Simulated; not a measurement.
Start of a relaxation of fluorite-type CoSi2 (0 0 1) on Si0.5Ge0.5, ordered in pairs of (001) planes (0 0 1), C on 1 of 2 substrate sites at each interface (film strained to the substrate, started from cuts of the bulks and a machine-learned relaxation), prepared with a machine-learned potential:

```yaml
crystal:
  lattice:
    - [7.92656, 0.00000, -0.10803]
    - [0.00000, 3.95784, -0.01628]
    - [2.59827, 0.21806, 23.62197]
  atoms:
    - { symbol: C, position: [0.51682, 0.96961, 0.00922] }
    - { symbol: Ge, position: [0.00194, 0.95732, 0.02682] }
    - { symbol: Ge, position: [0.45897, 0.49300, 0.04916] }
    - { symbol: Ge, position: [0.95605, 0.45452, 0.08602] }
    - { symbol: Ge, position: [0.42031, 0.97083, 0.24418] }
    - { symbol: Ge, position: [0.92291, 0.96986, 0.23791] }
    - { symbol: Ge, position: [0.40049, 0.46921, 0.30570] }
    - { symbol: Ge, position: [0.91767, 0.46886, 0.30298] }
    - { symbol: Ge, position: [0.38182, 0.96172, 0.48674] }
    - { symbol: Ge, position: [0.85261, 0.96650, 0.47363] }
    - { symbol: C, position: [0.44488, 0.45906, 0.52064] }
    - { symbol: Ge, position: [0.70719, 0.46712, 0.51789] }
    - { symbol: Si, position: [0.66582, 0.48080, 0.12426] }
    - { symbol: Si, position: [0.22325, 0.46915, 0.12658] }
    - { symbol: Si, position: [0.19896, 0.96808, 0.18176] }
    - { symbol: Si, position: [0.67351, 0.97872, 0.17983] }
    - { symbol: Si, position: [0.64474, 0.46787, 0.35875] }
    - { symbol: Si, position: [0.14483, 0.46841, 0.36978] }
    - { symbol: Si, position: [0.13995, 0.96685, 0.42654] }
    - { symbol: Si, position: [0.61969, 0.96621, 0.41275] }
    - { symbol: Co, position: [0.83625, 0.94403, 0.76398] }
    - { symbol: Co, position: [0.31751, 0.94259, 0.76537] }
    - { symbol: Co, position: [0.12229, 0.46230, 0.64630] }
    - { symbol: Co, position: [0.60629, 0.43539, 0.66125] }
    - { symbol: Co, position: [0.75542, 0.94842, 0.97674] }
    - { symbol: Co, position: [0.28532, 0.91028, 0.98332] }
    - { symbol: Co, position: [0.04885, 0.43081, 0.87337] }
    - { symbol: Co, position: [0.54636, 0.44443, 0.87022] }
    - { symbol: Si, position: [0.58534, 0.94276, 0.71635] }
    - { symbol: Si, position: [0.09199, 0.94717, 0.70756] }
    - { symbol: Si, position: [0.83952, 0.44503, 0.71297] }
    - { symbol: Si, position: [0.32712, 0.44457, 0.71367] }
    - { symbol: Si, position: [0.85981, 0.44133, 0.60673] }
    - { symbol: Si, position: [0.38853, 0.44794, 0.60080] }
    - { symbol: Si, position: [0.58067, 0.94182, 0.61435] }
    - { symbol: Si, position: [0.05265, 0.95515, 0.60460] }
    - { symbol: Si, position: [0.52983, 0.94564, 0.92528] }
    - { symbol: Si, position: [0.03546, 0.93012, 0.92517] }
    - { symbol: Si, position: [0.78192, 0.44819, 0.93013] }
    - { symbol: Si, position: [0.28110, 0.42320, 0.93105] }
    - { symbol: Si, position: [0.81346, 0.44351, 0.82098] }
    - { symbol: Si, position: [0.30834, 0.44401, 0.82028] }
    - { symbol: Si, position: [0.56067, 0.94454, 0.81833] }
    - { symbol: Si, position: [0.05958, 0.94233, 0.81893] }
```

Computed with PBE (plane waves to 420 eV, PAW). Spin–orbit coupling is left out; the runs are not spin-polarised. Its k-point mesh 4×7×1, Fermi–Dirac width 0.05 eV.

Held fixed: cell quantities a, b, gamma; free forces relaxed under 0.04 eV/Å.

**Question.** What does it relax into, and how much energy is released?

**Answer.** The energy falls by 1.129 eV, and the end has space group P1.

```yaml
crystal:
  lattice:
    - [7.92615, -0.00014, -0.13495]
    - [-0.00012, 3.95780, -0.02383]
    - [2.52344, 0.17456, 24.02680]
  atoms:
    - { symbol: C, position: [0.49478, 0.95761, 0.00748] }
    - { symbol: Ge, position: [0.98980, 0.95789, 0.02578] }
    - { symbol: Ge, position: [0.48437, 0.45752, 0.05404] }
    - { symbol: Ge, position: [0.97372, 0.45747, 0.08269] }
    - { symbol: Ge, position: [0.42753, 0.95662, 0.24302] }
    - { symbol: Ge, position: [0.94115, 0.95584, 0.23919] }
    - { symbol: Ge, position: [0.41006, 0.45625, 0.30258] }
    - { symbol: Ge, position: [0.92752, 0.45533, 0.30218] }
    - { symbol: Ge, position: [0.40546, 0.95226, 0.48276] }
    - { symbol: Ge, position: [0.85973, 0.96199, 0.46738] }
    - { symbol: C, position: [0.46810, 0.45254, 0.52080] }
    - { symbol: Ge, position: [0.73468, 0.46252, 0.51715] }
    - { symbol: Si, position: [0.69455, 0.45720, 0.12897] }
    - { symbol: Si, position: [0.23276, 0.45685, 0.12599] }
    - { symbol: Si, position: [0.20945, 0.95643, 0.18069] }
    - { symbol: Si, position: [0.69043, 0.95674, 0.18468] }
    - { symbol: Si, position: [0.65201, 0.45347, 0.35450] }
    - { symbol: Si, position: [0.15644, 0.45522, 0.36657] }
    - { symbol: Si, position: [0.14994, 0.95522, 0.42422] }
    - { symbol: Si, position: [0.63588, 0.95315, 0.40720] }
    - { symbol: Co, position: [0.81894, 0.96247, 0.76585] }
    - { symbol: Co, position: [0.29985, 0.95920, 0.76770] }
    - { symbol: Co, position: [0.09791, 0.44826, 0.64810] }
    - { symbol: Co, position: [0.58396, 0.45856, 0.66664] }
    - { symbol: Co, position: [0.72857, 0.95778, 0.98210] }
    - { symbol: Co, position: [0.27451, 0.95790, 0.98178] }
    - { symbol: Co, position: [0.02882, 0.45983, 0.87646] }
    - { symbol: Co, position: [0.53149, 0.45872, 0.87256] }
    - { symbol: Si, position: [0.56923, 0.95703, 0.71779] }
    - { symbol: Si, position: [0.07722, 0.95350, 0.70920] }
    - { symbol: Si, position: [0.83357, 0.46475, 0.71312] }
    - { symbol: Si, position: [0.31605, 0.46129, 0.71319] }
    - { symbol: Si, position: [0.83644, 0.39697, 0.60837] }
    - { symbol: Si, position: [0.38606, 0.38712, 0.59815] }
    - { symbol: Si, position: [0.60279, 0.94748, 0.61621] }
    - { symbol: Si, position: [0.13861, 0.94727, 0.60411] }
    - { symbol: Si, position: [0.51753, 0.95848, 0.92347] }
    - { symbol: Si, position: [0.01641, 0.95917, 0.92633] }
    - { symbol: Si, position: [0.76296, 0.45826, 0.92883] }
    - { symbol: Si, position: [0.26837, 0.45837, 0.92883] }
    - { symbol: Si, position: [0.79749, 0.46044, 0.82059] }
    - { symbol: Si, position: [0.29134, 0.45878, 0.82108] }
    - { symbol: Si, position: [0.54648, 0.95904, 0.81928] }
    - { symbol: Si, position: [0.04366, 0.96049, 0.82124] }
```
